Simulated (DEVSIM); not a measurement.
## abrupt CdTe n-p junction

System: abrupt CdTe n-p junction, at 300 K.

```tsv
layer (left to right)	material	thickness (μm)	Nd (cm⁻³)	Na (cm⁻³)	τn (s)	τp (s)
1	CdTe	0.400	1.9e16	-	7.5e-8	7.5e-8
2	CdTe	4.30	-	1.4e15	7.5e-8	7.5e-8
```

Left contact: ohmic. Right contact: ohmic. Voltage is applied to the left contact. Recombination: SRH at mid-gap. Mobility is μmin + (μ − μmin)/(1 + (N/Nref)^α).

This is a model device: material constants are rounded textbook-type values typed into the input, and sizes, dopings and lifetimes were drawn at random. Values at 300 K.

```tsv
parameter	CdTe
gap (eV)	1.5
affinity (eV)	4.28
permittivity	10.2
Nc (cm⁻³)	8e17
Nv (cm⁻³)	1.8e19
μn (cm²/Vs)	1000
μp (cm²/Vs)	80
μn,min	100
μp,min	10
Nref,n	1e17
Nref,p	1e17
αn	0.6
αp	0.6
```

Simulated with DEVSIM: 1D drift-diffusion, Boltzmann statistics, complete ionisation; no tunnelling, impact ionisation, image-force lowering or self-heating.

```yaml
potential_step_across_the_device_at_zero_bias: 1.159 V
largest_field_in_the_device_at_zero_bias: 23000 V/cm
Dark forward voltage at 1 A/cm²: 1.025 V
Dark forward voltage at 100 A/cm²: 1.227 V
```

Dark forward current:

(V (V), J (A/cm²)): (-0.05, -9.7e-12); (-0.20, -2.7e-10); (-0.35, -5.5e-9); (-0.50, -1.2e-7); (-0.60, -9.7e-7); (-0.75, -4.9e-5); (-0.90, -0.0097); (-1.05, -2.4); (-1.20, -72); (-1.35, -320); (-1.45, -580); (-1.60, -1100); (-1.75, -1600); (-1.90, -2200)

Small-signal capacitance in reverse bias (quasi-static):

```csv
V (V),C (nF/cm²)
0.2,8.50
0.5,7.66
1,6.69
1.5,6.02
2,5.51
3,4.79
4,4.30
5,3.93
6.5,3.52
8,3.22
10,2.91
```
